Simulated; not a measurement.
Consider K2PtC2 (space group P-3m1, No. 164; a = 5.210 Å, c = 5.226 Å; a cell from a computed database, its experimental status unchecked). Axes: x lies along a and z along c of the hexagonal cell.

Method: PBE, PAW, cutoff 420 eV, no SOC, earlier PAW set.

Now apply this change: every lattice vector is stretched by 2.33 %; the atoms relax in the strained cell.

Problem. Predict the stress tensor and what it implies for the stiffness.

Solution. Stress of the strained cell less that of the base (GPa, compression positive):
```
  -1.25    0.00    0.00
   0.00   -1.25    0.00
   0.00    0.00   -6.70
```

Then B = −ΔP/(ΔV/V₀) with ΔV/V₀ = 0.0715 gives secant stiffness values (nonlinear terms included at this strain): B (at held cell shape, above the free-shape value) ≈ 43 GPa.

As a check, the harmonic strain energy −½ V₀ Δσ:ε is 16 meV/atom; the computed energy rise is 18 meV/atom.

Whether these cells are dynamically stable was not tested.
